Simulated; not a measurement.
Worked example: self-consistent single point of MgAl₂O₄ (Fd-3m, 14 atoms in the cell) in the unnamed code.

Level of theory: PBE, PAW files (plane waves; the unnamed code).

```xyz
14
Lattice="0.0000 4.1299 4.1299 4.1299 0.0000 4.1299 4.1299 4.1299 0.0000" Properties=species:S:1:pos:R:3 pbc="T T T"
Mg     2.0649     2.0649     2.0649
Mg     0.0000     0.0000     0.0000
Al     5.1624     3.0974     3.0974
Al     3.0974     3.0974     5.1624
Al     3.0974     5.1624     3.0974
Al     5.1624     5.1624     5.1624
O      7.1140     7.1140     7.1140
O      3.2107     5.0490     5.0490
O      5.2757     5.2757     7.1140
O      5.0490     3.2107     5.0490
O      7.1140     5.2757     5.2757
O      3.2107     3.2107     3.2107
O      5.2757     7.1140     5.2757
O      5.0490     5.0490     3.2107
```

Reference input (self-consistent single point, DFT, PBE, plane waves, PAW files): basis.ecutwfc = 420 eV; kpoints.mp_grid.grid = 4 4 4; hamiltonian.xc = pbe; hamiltonian.pseudopotentials = {kind: paw} (the program's default PAW files); scf.occupations.method = gaussian; scf.occupations.width = 0.05 eV. This run's input differs from it in these lines:

Unnamed-code input:
```diff
@@ -24,3 +24,3 @@
 kpoints:
-  mp_grid: { grid: [4, 4, 4] }
+  mp_grid: { grid: [11, 11, 11] }
 hamiltonian:
```

The program printed (abridged):

```
SCF iter   1: F=—  HF=-10562.220833 eV  |F-HF|=—  |Δ(HF+E_count)|=         —  Δρ=9.90e-2  dr2=1.38e1  ethr=3.10e-3  ⟨swp⟩=6.8  Hψ=14001  notcnv=0  defer=105
all-band conjugate gradients solve this SCF's bands
preconditioner: auto → Resta (q_TF=auto, 2.483 Å⁻¹)
SCF iter   2: F=—  HF=-10558.979280 eV  |F-HF|=—  |Δ(HF+E_count)|=    3.24e0  Δρ=4.34e-2  dr2=1.94e0  ethr=3.10e-3  ⟨swp⟩=2.8  Hψ=6120  notcnv=0  defer=469
   [... lines left out ...]
SCF iter   5: F=—  HF=-10558.651653 eV  |F-HF|=—  |Δ(HF+E_count)|=   6.97e-3  Δρ=8.82e-4  dr2=1.10e-3  ethr=1.39e-5  ⟨swp⟩=2.1  Hψ=4621  notcnv=0  defer=460
SCF iter   6: F=—  HF=-10558.653082 eV  |F-HF|=—  |Δ(HF+E_count)|=   1.43e-3  Δρ=1.41e-4  dr2=2.83e-5  ethr=1.38e-6  ⟨swp⟩=2.0  Hψ=4358  notcnv=0  defer=460
SCF iter   7: F=—  HF=-10558.653194 eV  |F-HF|=—  |Δ(HF+E_count)|=   1.12e-4  Δρ=2.82e-5  dr2=8.34e-7  ethr=3.54e-8  ⟨swp⟩=2.0  Hψ=4650  notcnv=0  defer=460
SCF iter   8: F=-10558.653195 eV  HF=-10558.653195 eV  |F-HF|=3.25e-8  |Δ(HF+E_count)|=   8.66e-7  Δρ=4.46e-6  dr2=2.48e-8  ethr=1.25e-10  ⟨swp⟩=13.2  Hψ=16835  notcnv=0
SCF 1 converged in 8 iterations: F = -10558.653195 eV  dr2 = 2.48e-8
Free energy (F): -10558.653195 eV
Internal energy: -10558.653195 eV  (E = F + TS)
E sigma→0 (E₀):  -10558.653195 eV
Fermi energy:    8.289282 eV
--- Forces (eV/Å), atoms counted from 1 ---
  atom   1  Mg     0.00000000     0.00000000     0.00000000
  atom   2  Mg    -0.00000000     0.00000000    -0.00000000
  atom   3  Al     0.00000000    -0.00000000     0.00000000
  atom   4  Al     0.00000000    -0.00000000     0.00000000
  atom   5  Al     0.00000000    -0.00000000     0.00000000
  atom   6  Al     0.00000000    -0.00000000    -0.00000000
  atom   7  O     -0.05221599    -0.05221599    -0.05221599
  atom   8  O      0.05221599    -0.05221599    -0.05221599
  atom   9  O      0.05221599     0.05221599    -0.05221599
   [... lines left out ...]
  atom  14  O     -0.05221599    -0.05221599     0.05221599
--- Stress (GPa, compression-positive) ---
       -5.807992       0.000000       0.000000
       -0.000000      -5.807992       0.000000
        0.000000       0.000000      -5.807992
  P = ⅓ Tr σ = -5.8080 GPa (-58.080 kbar)
  The stress holds the Pulay correction. Without it, at fixed plane waves, as pw.x and ABINIT print it: P = -6.2007 GPa
```

The run converged in 8 iterations. Against the reference run the free energy stays essentially unchanged (within 1 meV/atom), the pressure stays at -5.81 GPa, the largest force stays at 0.090 eV/Å and the gap on the mesh goes from 4.835 to 4.824 eV.

The starting cell comes from a database of computed structures (which also holds hypothetical and non-ambient phases and stackings), without a prior relaxation at this level. Its lattice was rescaled by a random factor within 2.5 % of one. With a pressure of about -6 GPa the cell is away from its equilibrium volume at this level. The unnamed code's pressure includes its estimate of the finite-basis (Pulay) stress.
